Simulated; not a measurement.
Results of LDA (PAW) for K₂PtCl₆ (model structure, started from the K2PtCl6 type, Fm-3m, No. 225, 9 atoms in the cell).

Numerical settings: plane-wave cutoff 520 eV, 6×6×6 k mesh, Fermi–Dirac smearing 0.01 eV, scalar-relativistic PAW data made under PBE.

Cell (relaxed at this level):

Space group Fm-3m (No. 225); a = 9.430 Å, b = 9.430 Å, c = 9.430 Å, α = 90.00°, β = 90.00°, γ = 90.00°

```tsv
atom	site	symmetry	x	y	z
K	8c	-43m	0.2500	0.2500	0.2500
Pt	4a	m-3m	0.0000	0.0000	0.0000
Cl	24e	4m.m	0.0000	0.0000	0.2439
```
(The calculation used a cell of 9 atoms; values per cell refer to that cell.)

### Question
What does this level give for the band gap and direct gap at Γ?

### Answer

- band gap = 1.46 eV
- direct gap at Γ = 3.03 eV

Note: the relaxation could raise the start's symmetry but not lower it, so the cell can be a saddle point.

Spin–orbit coupling is not included.

Static lattice: no zero-point or thermal effects.

A model structure was made by putting elements into a prototype or built by hand; it is no filed structure, need not be a known phase, and can be a saddle point held by its symmetry.
